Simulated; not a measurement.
**Cubic perovskite BaHfO₃: band gap by level of theory**

No measured gap is used here.

Problem. Put these levels in order of the band gap that they give for cubic perovskite BaHfO₃, smallest first: HSE06+SOC, Hartree–Fock, LDA+SOC.

Solution. LDA+SOC (3.42 eV), HSE06+SOC (5.11 eV), Hartree–Fock (13.62 eV)

LDA+SOC and HSE06+SOC are at the measured cell (14.51 Å³/atom), Hartree–Fock at its own relaxed cell (15.01 Å³/atom).

Computed values are for a static lattice. Spin–orbit coupling is included only where a level's name says +SOC; with heavier elements it mostly lowers gaps and can invert bands.  Hartree–Fock: the relaxation could not lower the start's symmetry, so the cell can be a saddle point above a distorted one. Cutoffs and k meshes differ between the levels. The program's density-functional and Hartree–Fock values are scalar-relativistic unless marked +SOC, with PAW data made under PBE.
